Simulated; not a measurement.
Consider PbZrO₃ in the cubic perovskite structure (space group Pm-3m, No. 221; a = 4.141 Å; a cell from a computed database, its experimental status unchecked).

Now apply this change: a hydrostatic pressure of 0.3 GPa.

Levels (PAW): PBEsol (420 eV, no spin-orbit coupling); PBEsol+SOC (420 eV, noncollinear with spin-orbit coupling).

The geometry is relaxed with PBEsol.

- PBEsol electron mass = 0.19 mₑ along k, 0.33 mₑ across (at X)
- PBEsol lowest conduction level above the VBM at special points = X 2.34 eV; Γ 3.70 eV; M 4.32 eV; R 5.70 eV

### Question
How does going to PBEsol+SOC change the electron mass, hole mass and lowest conduction level above the VBM at special points?

### Answer
The electron mass becomes 0.19 mₑ along k, 0.36 mₑ across (at X) (PBEsol: 0.19 mₑ along k, 0.33 mₑ across (at X)); the hole mass comes out as 0.23 mₑ along k, 0.77 mₑ across (at X); the lowest conduction level above the VBM at special points becomes X 2.01 eV; Γ 3.67 eV; M 3.17 eV; R 4.36 eV (PBEsol: X 2.34 eV; Γ 3.70 eV; M 4.32 eV; R 5.70 eV).

Single points use the geometry relaxed with PBEsol. The spin-orbit shifts are approximate. With Pb present, leaving out spin-orbit coupling can change the band edges. The levels and masses belong to the bands next to the band gap. Load acts through the strain it causes; cell and atoms are relaxed under it. Masses are band curvatures over ±0.01 Å⁻¹ around the edge. Along k means along the line from Γ to the band edge. No phonon test of stability was made. Many cubic perovskites are stable only at high temperature; tilts and polar distortions were not tested.
